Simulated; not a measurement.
Cost and result by functional for the adsorption energy of Br on the 1x1 (0001) surface of corundum (cut with top plane Al), one in a 1x1 cell, started at the site 'top Al', in the program (plane waves, PAW). Single points on the PBE structure, on one kind of machine; costs are rough ratios of the slab run's core time (references not counted) to the cheapest single point. r2SCAN's cost holds its higher cutoff (500 against 420 eV). Differences are taken against r2SCAN for comparison alone: no measured value is at hand, so the table doesn't rank accuracy. The points keep PBE's geometry, so the relaxation of a polaron and the settling of charge on one site are left out.

Host crystal: corundum, with a band gap (PBE, scalar-relativistic without spin-orbit coupling).

Set-up: 21 atoms, 6.7 Å thick at the start under the adsorbate (thin: gaps and levels are the slab's own); mesh 6x6x1; 0.01 eV smearing; dipole correction on; 9 atoms held, the rest relaxed; symmetry of the start imposed; spin-polarised, ending with about 1.0 μB a cell; orders that need a larger cell were not tried, no spin-orbit, no U, no dispersion correction. The slab shows no gap over 0.04 eV on its mesh. At the end it is bonded to Al. In PBE it is, or lies within 0.03 eV of, the lowest of the starts that converged. These notes are the PBE run's. r2SCAN: The program's check for a lower electronic state was not made. Adsorption energies are against ½ Br2(g). A negative adsorption energy means that the adsorbate is more stable on the surface than in its reference.

```
functional                     relative cost  adsorption energy (eV)  less r2SCAN (eV)
-----------------------------  -------------  ----------------------  ----------------
RPBE                                       1                   -0.01             -0.02
r2SCAN                                     2                    0.01              0.00
PBE (the relaxed run's value)              –                   -0.01             -0.03
```

The values span 0.03 eV, while the single points' costs differ by a factor of roughly 2. Differences are of unrounded values.

The program is a code for electronic structure.
